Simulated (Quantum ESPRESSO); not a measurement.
# Input and output of a self-consistent single point for KCl (Fm-3m, 2 atoms in the cell) (Quantum ESPRESSO)

Method: revPBE, GBRV 1.5 ultrasoft (PBE) pseudopotentials (plane waves; Quantum ESPRESSO).

The input file:

```fortran
&CONTROL
    calculation = 'scf',
    prefix = 'pwscf',
    outdir = './tmp',
    pseudo_dir = './',
    verbosity = 'high',
    tprnfor = .true.,
    tstress = .true.,
/
&SYSTEM
    ibrav = 2,
    celldm(1) = 11.951731612,
    nat = 2,
    ntyp = 2,
    ecutwfc = 40,
    ecutrho = 200,
    occupations = 'smearing',
    smearing = 'gauss',
    degauss = 0.000734986,
    input_dft = 'revpbe',
/
&ELECTRONS
    conv_thr = 1.0d-8,
    mixing_beta = 0.5,
/
ATOMIC_SPECIES
K     39.0983  k_pbe_v1.4.uspp.F.UPF
Cl    35.4500  cl_pbe_v1.4.uspp.F.UPF
ATOMIC_POSITIONS {crystal}
K     0.000000000    0.000000000    0.000000000
Cl    0.500000000    0.500000000    0.500000000
K_POINTS {automatic}
9 9 9  0 0 0
```

Log, with long lists cut:

```
     G-vector sticks info
     --------------------
     sticks:   dense  smooth     PW     G-vecs:    dense   smooth      PW
     Sum         979     769    241                20275    14361    2445

     bravais-lattice index     =            2
     lattice parameter (alat)  =      11.9517  a.u.
     unit-cell volume          =     426.8080 (a.u.)^3
     number of atoms/cell      =            2
     number of atomic types    =            2
     number of electrons       =        16.00
     number of Kohn-Sham states=           12
     kinetic-energy cutoff     =      40.0000  Ry
     charge density cutoff     =     200.0000  Ry
     scf convergence threshold =      1.0E-08
     mixing beta               =       0.5000
     number of iterations used =            8  plain     mixing
     Exchange-correlation= REVPBE
                           (   1   4   4   4   0   0   0)

     crystal axes: (cart. coord. in units of alat)
               a(1) = (  -0.500000   0.000000   0.500000 )
               a(2) = (   0.000000   0.500000   0.500000 )
               a(3) = (  -0.500000   0.500000   0.000000 )

     reciprocal axes: (cart. coord. in units 2 pi/alat)
               b(1) = ( -1.000000 -1.000000  1.000000 )
               b(2) = (  1.000000  1.000000  1.000000 )
               b(3) = ( -1.000000  1.000000 -1.000000 )

     ./k_pbe_v1.4.uspp.F.UPF
     Pseudo is Ultrasoft + core correction, Zval =  9.0
     Using radial grid of  841 points,  6 beta functions with:
     Q(r) pseudized with  6 coefficients,  rinner =    1.500   1.500   1.500
                                                       1.500   1.500

     ./cl_pbe_v1.4.uspp.F.UPF
     Pseudo is Ultrasoft + core correction, Zval =  7.0
     Using radial grid of  909 points,  6 beta functions with:
     Q(r) pseudized with  8 coefficients,  rinner =    1.300   1.300   1.300
                                                       1.300   1.300

     atomic species   valence    mass     pseudopotential
     K                 9.00    39.09830     K ( 1.00)
     Cl                7.00    35.45000     Cl( 1.00)

     48 Sym. Ops., with inversion, found

     point group O_h (m-3m)
     there are 10 classes
   Cartesian axes

     site n.     atom                  positions (alat units)
         1        K      tau(   1) = (   0.0000000   0.0000000   0.0000000  )
         2        Cl     tau(   2) = (  -0.5000000   0.5000000   0.5000000  )

   Crystallographic axes

     site n.     atom                  positions (cryst. coord.)
         1        K      tau(   1) = (  0.0000000  0.0000000  0.0000000  )
         2        Cl     tau(   2) = (  0.5000000  0.5000000  0.5000000  )

     number of k points=    35  Gaussian smearing, width (Ry)=  0.0007
                       cart. coord. in units 2pi/alat
        k(    1) = (   0.0000000   0.0000000   0.0000000), wk =   0.0027435
        k(    2) = (  -0.1111111   0.1111111  -0.1111111), wk =   0.0219479
        k(    3) = (  -0.2222222   0.2222222  -0.2222222), wk =   0.0219479
   [... 32 lines left out ...]

     Dense  grid:    20275 G-vectors     FFT dimensions: (  40,  40,  40)

     Smooth grid:    14361 G-vectors     FFT dimensions: (  36,  36,  36)

     Initial potential from superposition of free atoms

     starting charge      15.4966, renormalised to      16.0000

     negative rho (up, down):  1.519E-02 0.000E+00

     Self-consistent Calculation

     iteration #  1     ecut=    40.00 Ry     beta= 0.50
     Davidson diagonalization with overlap

---- Real-time Memory Report at c_bands before calling an iterative solver
           110 MiB given to the printing process from OS
            31 MiB allocation reported by mallinfo(arena+hblkhd)
------------------
     ethr =  1.00E-02,  avg # of iterations =  7.5

     Threshold (ethr) on eigenvalues was too large:
     Diagonalizing with lowered threshold

     Davidson diagonalization with overlap

---- Real-time Memory Report at c_bands before calling an iterative solver
           124 MiB given to the printing process from OS
            36 MiB allocation reported by mallinfo(arena+hblkhd)
------------------
     ethr =  6.75E-04,  avg # of iterations =  2.3

     negative rho (up, down):  1.491E-02 0.000E+00

     total energy              =     -90.61465661 Ry
     estimated scf accuracy    <       0.10065820 Ry

     iteration #  2     ecut=    40.00 Ry     beta= 0.50
     Davidson diagonalization with overlap

---- Real-time Memory Report at c_bands before calling an iterative solver
           129 MiB given to the printing process from OS
            41 MiB allocation reported by mallinfo(arena+hblkhd)
------------------
     ethr =  6.29E-04,  avg # of iterations =  4.2

     negative rho (up, down):  1.436E-02 0.000E+00

     total energy              =     -90.63518656 Ry
     estimated scf accuracy    <       0.00563025 Ry

     iteration #  3     ecut=    40.00 Ry     beta= 0.50
     Davidson diagonalization with overlap

---- Real-time Memory Report at c_bands before calling an iterative solver
           129 MiB given to the printing process from OS
            41 MiB allocation reported by mallinfo(arena+hblkhd)
------------------
     c_bands:  1 eigenvalues not converged
     c_bands:  2 eigenvalues not converged
     c_bands:  1 eigenvalues not converged
     c_bands:  1 eigenvalues not converged
     c_bands:  1 eigenvalues not converged
     c_bands:  1 eigenvalues not converged
     c_bands:  1 eigenvalues not converged
     c_bands:  1 eigenvalues not converged
     ethr =  3.52E-05,  avg # of iterations = 14.4

     negative rho (up, down):  1.388E-02 0.000E+00

     total energy              =     -90.63669666 Ry
     estimated scf accuracy    <       0.00133711 Ry

   [... 7 blocks of this kind left out ...]

     iteration # 11     ecut=    40.00 Ry     beta= 0.50
     Davidson diagonalization with overlap

---- Real-time Memory Report at c_bands before calling an iterative solver
           133 MiB given to the printing process from OS
            44 MiB allocation reported by mallinfo(arena+hblkhd)
------------------
     ethr =  7.48E-11,  avg # of iterations =  4.7

     negative rho (up, down):  1.384E-02 0.000E+00

     total energy              =     -90.63695612 Ry
     estimated scf accuracy    <       0.00000001 Ry

     iteration # 12     ecut=    40.00 Ry     beta= 0.50
     Davidson diagonalization with overlap

---- Real-time Memory Report at c_bands before calling an iterative solver
           133 MiB given to the printing process from OS
            44 MiB allocation reported by mallinfo(arena+hblkhd)
------------------
     ethr =  6.66E-11,  avg # of iterations =  2.2

     negative rho (up, down):  1.384E-02 0.000E+00

     End of self-consistent calculation

          k = 0.0000 0.0000 0.0000 (  1837 PWs)   bands (ev):

   -26.4248 -11.1830  -9.8594  -9.8594  -9.8594   0.9045   0.9045   0.9045
     6.3543   9.4400   9.4402   9.4406

     occupation numbers
     1.0000   1.0000   1.0000   1.0000   1.0000   1.0000   1.0000   1.0000
     0.0000   0.0000   0.0000   0.0000

          k =-0.1111 0.1111-0.1111 (  1835 PWs)   bands (ev):

   -26.4237 -11.2081  -9.8602  -9.8602  -9.8284   0.7649   0.8670   0.8670
     6.6418   9.3579   9.5900   9.5901

     occupation numbers
     1.0000   1.0000   1.0000   1.0000   1.0000   1.0000   1.0000   1.0000
     0.0000   0.0000   0.0000   0.0000

   [... 33 blocks of this kind left out ...]

     the Fermi energy is     2.1975 ev

!    total energy              =     -90.63695612 Ry
     estimated scf accuracy    <          1.9E-10 Ry
     smearing contrib. (-TS)   =      -0.00000000 Ry
     internal energy E=F+TS    =     -90.63695612 Ry

     The total energy is F=E-TS. E is the sum of the following terms:
     one-electron contribution =     -30.85786437 Ry
     hartree contribution      =      20.27847548 Ry
     xc contribution           =     -18.69922710 Ry
     ewald contribution        =     -61.35834013 Ry

     convergence has been achieved in  12 iterations

     negative rho (up, down):  1.384E-02 0.000E+00

     Forces acting on atoms (cartesian axes, Ry/au):

     atom    1 type  1   force =     0.00000000    0.00000000    0.00000000
     atom    2 type  2   force =     0.00000000    0.00000000   -0.00000000

     Total force =     0.000000     Total SCF correction =     0.000000

     negative rho (up, down):  1.384E-02 0.000E+00
          total   stress  (Ry/bohr**3)                   (kbar)     P=       10.88
   0.00007399  -0.00000000  -0.00000000           10.88       -0.00       -0.00
  -0.00000000   0.00007399   0.00000000           -0.00       10.88        0.00
  -0.00000000   0.00000000   0.00007399           -0.00        0.00       10.88

   JOB DONE.
```

The run converged in 12 iterations.

The starting cell comes from a database of computed structures (which also holds hypothetical and non-ambient phases and stackings), without a prior relaxation at this level. Its lattice was rescaled by a random factor within 2.5 % of one.

Cost on one core of a shared machine: roughly 30 s.
